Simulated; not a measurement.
**KF, point defects**

Take a 16-atom supercell of KF in the rock salt structure (space group Fm-3m, No. 225; a = 5.4208 Å) at its relaxed geometry as the base.

One neutral defect a cell, atoms relaxed at fixed cell.

Computed with plane-wave PAW DFT at the PBE level (unnamed code 420 eV), spin-orbit coupling left out.

```csv
case,pressure,largest displacement of a host atom from its site in the perfect cell
perfect supercell,0.0 GPa,–
"K on a F site (antisite), symmetric start",6.7 GPa,0.28 Å
Br on a F site,3.6 GPa,0.20 Å
H interstitial (started 1.92 Å from the nearest host atom),0.8 GPa,0.07 Å
"Ca on a K site, symmetric start",1.2 GPa,0.40 Å
F interstitial (started 2.12 Å from the nearest host atom),2.1 GPa,0.35 Å
```

The magnetic state is the one reached from the starting moments; the real material's order can differ, and small cells can't hold many antiferromagnetic ones. The cell is small, so the values are those of an ordered compound at a high defect concentration; dilute-limit values will differ. A case with no gap was solved on a k-mesh chosen for an insulator, which is coarse for it. Defects with a symmetric start kept the site's symmetry and may sit on a saddle; the others started slightly shaken. Starting moments died away, wholly or in part, for K on a F site (antisite), Br on a F site and Ca on a K site; another magnetic solution may exist.
